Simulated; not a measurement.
Start from a 16-atom supercell of AlN in the wurtzite structure (space group P6_3mc, No. 186; a = 3.1298 Å, c = 5.0173 Å) at its relaxed geometry.

Computed with PBE, without spin-orbit coupling, earlier PAW set.

Before the change:

- Mean distance from the defect site to its nearest host atoms = 1.91 Å
- Pressure = 0.0 GPa

Perturbation: a neutral P on a N site, atoms relaxed at fixed cell, starting from a slightly rattled geometry.

Task: What does the calculation give for the mean distance from the defect site to its nearest host atoms, largest displacement of a host atom from its site in the perfect cell and pressure after the change?

Result: The mean distance from the defect site to its nearest host atoms grows by 0.27 Å (1.91 Å → 2.18 Å); the largest displacement of a host atom from its site in the perfect cell is 0.50 Å; the pressure goes from zero to 18.3 GPa.

Other magnetic orders, which the real material may have, were not ruled out. In so small a cell the defect repeats every few ångströms: this is an ordered compound, not a dilute defect. Starting moments died away, wholly or in part, for P on a N site; another magnetic solution may exist. The defect cell is spin-polarised and ends with 0.0 μB.
